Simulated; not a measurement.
Consider a 32-atom cell of (Ga,Y)N started in the wurtzite structure, site fractions Ga 0.938, Y 0.062, short-range order -0.07 in the first shell of the mixed sites (0 is random, a negative value favours unlike neighbours), space group P3m1 at the end, an ordered arrangement that its symmetry holds. Its start:

```
CELL_PARAMETERS angstrom
      6.50630     0.00000     0.00000
     -3.25315     5.63462     0.00000
      0.00000     0.00000    10.52046
ATOMIC_POSITIONS crystal
  Ga 0.17329 0.33665 0.99319
  Ga 0.17067 0.33533 0.50792
  Ga 0.16667 0.83333 0.99970
  Ga 0.16667 0.83333 0.49698
  Ga 0.66335 0.33665 0.99319
  Ga 0.66467 0.33533 0.50792
  Ga 0.66335 0.82671 0.99319
  Ga 0.66467 0.82933 0.50792
  Ga 0.33563 0.17126 0.24746
  Ga 0.33154 0.16308 0.74901
  Ga 0.33563 0.66437 0.24746
  Ga 0.33154 0.66846 0.74901
  Y  0.83333 0.16667 0.25229
  Ga 0.83333 0.16667 0.75159
  Ga 0.82874 0.66437 0.24746
  Ga 0.83692 0.66846 0.74901
  N  0.19211 0.34605 0.17788
  N  0.16874 0.33437 0.69354
  N  0.16667 0.83333 0.19004
  N  0.16667 0.83333 0.68459
  N  0.65395 0.34605 0.17788
  N  0.66563 0.33437 0.69354
  N  0.65395 0.80789 0.17788
  N  0.66563 0.83126 0.69354
  N  0.33457 0.16914 0.43912
  N  0.33107 0.16214 0.93443
  N  0.33457 0.66543 0.43912
  N  0.33107 0.66893 0.93443
  N  0.83333 0.16667 0.46481
  N  0.83333 0.16667 0.94038
  N  0.83086 0.66543 0.43912
  N  0.83786 0.66893 0.93443
```

These are PBE (plane waves to 420 eV, PAW) values and carry that method's errors. No spin–orbit coupling; PBE gaps are too small against experiment. Its k-point mesh 4×4×2, Fermi–Dirac width 0.01 eV.

Task: Predict the alloy's volume, bond lengths and gap.

Result: The volume per atom is 12.14 Å³ and the Ga–N bonds is 1.979 Å on average, from 1.937 to 2.015 (60). The N–Y bonds comes out as 2.176 Å on average, from 2.164 to 2.212 (4). The PBE gap over the mesh and listed points off it is 1.67 eV.
